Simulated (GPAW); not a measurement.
## Several settings converged on Cd (P-3m1, 2 atoms in the cell)

```xyz
2
Lattice="1.4855 -2.5730 0.0000 1.4855 2.5730 0.0000 0.0000 0.0000 5.6031" Properties=species:S:1:pos:R:3 pbc="T T T"
Cd     1.4855     0.8577     1.4508
Cd     1.4855    -0.8577     4.2024
```

Base method: PBE, GPAW PAW datasets PBE (gpaw-data 1.0.1) (plane waves; GPAW).

Base settings: mode = pw; ecut = 600 eV; xc = PBE; kpts = 6 6 3; mesh shift (steps) = 0 0 0; occupations.name = methfessel-paxton; occupations.width = 0.1 eV; occupations.order = 0; nbands = -10; convergence.density = 1e-05 e/electron.

The count of work is k-points × plane waves × bands × iterations; it is no time. 

**The k-point mesh**

The second cell is the first with its lattice scaled by 0.98.

Only quantities that move along the ladder and can be compared are tabulated.

| kpts | free energy less the last step's (meV/atom) | energy of the compressed cell less the first (meV/atom) | pressure (GPa) | largest difference of a force vector from the last step's (eV/Å) | count of work / last |
|---|---|---|---|---|---|
| 2 2 1 | 794.12 | 84.36 | 7.89 | 0.102 | 0.0088 |
| 3 3 2 | 251.86 | 72.64 | 6.83 | 0.047 | 0.033 |
| 5 5 2 | 93.88 | 44.68 | 3.37 | 0.072 | 0.047 |
| 6 6 3 | 7.95 | 39.57 | 3.02 | 0.035 | 0.075 |
| 7 7 3 | -24.55 | 39.15 | 2.80 | 0.016 | 0.093 |
| 8 8 4 | 15.36 | 41.28 | 3.09 | 0.002 | 0.17 |
| 12 12 6 | 3.69 | 39.85 | 2.92 | 0.009 | 0.41 |
| 16 16 8 | 0.00 | 39.38 | 2.84 | 0.000 | 1.0 |

Coarsest kpts that holds the pressure within 1 GPa of the last step, with all finer ones: 5 5 2, at 0.047 of the last step's count of work; the step before is off by 4.0 GPa.

Coarsest kpts that holds the free energy within 5 meV/atom: not settled: the last two steps still differ by 3.7 meV/atom, over half the tolerance, so the ladder does not show it.

Coarsest kpts that holds the forces within 0.02 eV/Å of the last step, with all finer ones: 7 7 3, at 0.093 of the last step's count of work; the step before is off by 0.035 eV/Å.

**The k-point mesh at a smearing width of 0.3 eV**

In this ladder: occupations.width = 0.3 eV.

Only quantities that move along the ladder and can be compared are tabulated.

| kpts | free energy less the last step's (meV/atom) | pressure (GPa) | largest difference of a force vector from the last step's (eV/Å) | count of work / last |
|---|---|---|---|---|
| 5 5 2 | 86.79 | 3.53 | 0.065 | 0.016 |
| 5 5 3 | 14.24 | 3.46 | 0.039 | 0.018 |
| 7 7 3 | -27.46 | 2.80 | 0.012 | 0.031 |
| 8 8 4 | 12.38 | 3.15 | 0.001 | 0.061 |
| 14 14 7 | 2.91 | 3.02 | 0.004 | 0.20 |
| 20 20 10 | 0.91 | 2.97 | 0.000 | 0.55 |
| 25 25 12 | 0.00 | 2.95 | 0.000 | 1.0 |

Coarsest kpts that holds the pressure within 0.05 GPa of the last step, with all finer ones: 20 20 10; the step before is off by 0.07 GPa.

Coarsest kpts that holds the forces within 0.005 eV/Å of the last step, with all finer ones: 8 8 4, at 0.061 of the last step's count of work; the step before is off by 0.012 eV/Å.

Coarsest kpts that holds the free energy within 2 meV/atom of the last step, with all finer ones: 20 20 10; the step before is off by 2.9 meV/atom.

**The width of cold smearing**

In this ladder: kpts = 10 10 5; occupations.name = marzari-vanderbilt; occupations.order = default.

Narrow widths need finer meshes than wide ones, so the last steps can hold mesh noise.

Only quantities that move along the ladder and can be compared are tabulated; pressure and forces are left out, as mesh noise rules them at narrow widths.

| occupations.width | free energy less the last step's (meV/atom) |
|---|---|
| 1 eV | 12.19 |
| 0.5 eV | 6.91 |
| 0.3 eV | 2.96 |
| 0.2 eV | 0.92 |
| 0.1 eV | 0.00 |

Widest occupations.width that holds the free energy within 5 meV/atom of the last step, with all finer ones: 0.3 eV; the step before is off by 6.9 meV/atom.

On the base run: the starting cell has typed, rounded lattice constants, without a prior relaxation at this level. Its lattice was rescaled by up to half a per cent. One atom was moved a little off its site on purpose. In the base run, with a pressure of about 3 GPa the cell is away from its equilibrium volume at this level. Without a gap this mesh is coarse (it stands for a supercell whose shortest vector is 17 Å).

Left out of this page: 2 runs of the series outside the window shown, repeating another row's setting, or not comparable.
